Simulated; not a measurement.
## HfC, response to strain

The parent structure is HfC in the rock salt structure (space group Fm-3m, No. 225; relaxed with 0.1 eV smearing).

```
CELL_PARAMETERS angstrom
      0.00000     2.30353     2.30353
      2.30353     0.00000     2.30353
      2.30353     2.30353     0.00000
ATOMIC_POSITIONS crystal
  Hf 0.00000 0.00000 0.00000
  C  0.50000 0.50000 0.50000
```

Cartesian axes are those of the cell as printed.

Strains are applied to the cell and any free atomic positions relax; under biaxial strain the out-of-plane vector relaxes too.

Method: DFT with PBEsol, PAW potentials and a 420 eV plane-wave cutoff, scalar-relativistic without spin-orbit coupling.

Candidates:
(a) biaxial strain +2.50 %, plane normal [111], relaxed out of plane
(b) biaxial strain +0.42 %, plane normal [111], relaxed out of plane
(c) biaxial strain +0.83 %, plane normal [111], relaxed out of plane
(d) biaxial strain −2.50 %, plane normal [111], relaxed out of plane
(e) biaxial strain −0.42 %, plane normal [111], relaxed out of plane

Notes on the quantities. in-plane stress: mean in-plane stress (compression positive).

**Question.** Order them by in-plane stress, highest first.

**Answer.** (d) biaxial strain −2.50 %, plane normal [111], relaxed out of plane (+14.8 GPa), (e) biaxial strain −0.42 %, plane normal [111], relaxed out of plane (+2.3 GPa), (b) biaxial strain +0.42 %, plane normal [111], relaxed out of plane (-2.2 GPa), (c) biaxial strain +0.83 %, plane normal [111], relaxed out of plane (-4.4 GPa), (a) biaxial strain +2.50 %, plane normal [111], relaxed out of plane (-12.4 GPa)

No phonon test of stability was made. The final runs are not spin-polarised.
